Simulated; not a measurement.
This concerns the energy of the planar defects of cell A: its excess over the perfect crystal divided by two times its cross-section, so a mean of the two. Reaction: 48 Ag (fcc) → cell A.

Cell A: a periodic cell of Ag (fcc, Fm-3m) with two planar defects parallel to (310), composition Ag48, 27.2 Å² in cross-section and 32.3 Å long, its in-plane vectors held at the host's; spin state with PBE: run without spin, k-point mesh 9×6×1.
```
CELL_PARAMETERS angstrom
      4.14848     0.00000     0.00000
      0.00000     6.55933     0.00000
      0.00000     0.00000    32.30959
ATOMIC_POSITIONS crystal
  Ag 0.05350 0.91995 0.05652
  Ag 0.05576 0.32496 0.01034
  Ag 0.05244 0.51566 0.09724
  Ag 0.55293 0.62180 0.04006
  Ag 0.55488 0.00777 0.99907
  Ag 0.55271 0.22087 0.07575
  Ag 0.05178 0.71704 0.17855
  Ag 0.05201 0.11902 0.13788
  Ag 0.05161 0.31714 0.21929
  Ag 0.55189 0.41741 0.15787
  Ag 0.55235 0.82201 0.11822
  Ag 0.55166 0.01766 0.19889
  Ag 0.05189 0.51592 0.30066
  Ag 0.05166 0.91568 0.25964
  Ag 0.05235 0.11132 0.34031
  Ag 0.55178 0.21629 0.27998
  Ag 0.55161 0.61619 0.23924
  Ag 0.55201 0.81431 0.32065
  Ag 0.05293 0.31154 0.41847
  Ag 0.05271 0.71246 0.38278
  Ag 0.05488 0.92556 0.45945
  Ag 0.55350 0.01338 0.40201
  Ag 0.55244 0.41767 0.36129
  Ag 0.55576 0.60837 0.44819
  Ag 0.05761 0.41995 0.90201
  Ag 0.05536 0.82496 0.94819
  Ag 0.05867 0.01566 0.86129
  Ag 0.55818 0.12180 0.91847
  Ag 0.55623 0.50777 0.95945
  Ag 0.55840 0.72087 0.88278
  Ag 0.05933 0.21704 0.77998
  Ag 0.05910 0.61902 0.82065
  Ag 0.05950 0.81714 0.73924
  Ag 0.55923 0.91741 0.80066
  Ag 0.55876 0.32201 0.84031
  Ag 0.55945 0.51766 0.75964
  Ag 0.05923 0.01592 0.65787
  Ag 0.05945 0.41568 0.69889
  Ag 0.05876 0.61132 0.61822
  Ag 0.55933 0.71629 0.67855
  Ag 0.55950 0.11619 0.71929
  Ag 0.55910 0.31431 0.63788
  Ag 0.05818 0.81154 0.54006
  Ag 0.05840 0.21246 0.57575
  Ag 0.05623 0.42556 0.49907
  Ag 0.55761 0.51338 0.55652
  Ag 0.55867 0.91767 0.59724
  Ag 0.55536 0.10837 0.51034
```

Reference: Ag (fcc, Fm-3m), 1 atom in the cell, a perfect crystal on lattice vectors that match the other cells', k-point mesh 9×6×54 on the run's own vectors.

Plane-wave PAW calculations with the program, its PAW set soft_1, cutoff 420 eV, 500 eV for r2SCAN. The structures are at rest with PBE, within the held lattices; other levels are single points on them. Neutral cells; Fermi-Dirac smearing of at most 0.10 eV in the solids, energies taken to zero width. The lattices are those relaxed with PBE, so at other levels the solids can be strained, which adds to the spread. Larger cells are relaxed from a start prepared with the learned potential CHGNet, on a coarser mesh till forces fall under 0.03 eV/Å, which some starts already meet. A dispersion term (D3(BJ), or D4 for r2SCAN) was computed beside these levels and is taken off wherever the name lacks it. No zero-point or thermal terms. Cells are local rest points, mostly with their start's symmetry. No correction for cell size. The meshes may leave some tens of mJ/m² unsettled. Cell A has symmetry P2₁2₁2₁ and got no random move, so less symmetric positions, which may lie lower, weren't tried. Values are rounded to 10 mJ/m².

Q: Estimate the value that PBE returns for this input.

A: 550 mJ/m², for 48 Ag (fcc) → cell A.

Q: What do the other levels give, and how wide is the spread?

A: 
```csv
Functional,value (mJ/m²),less PBE
r2SCAN,600,50
```

The levels span only 50 mJ/m², too little to tell them apart.
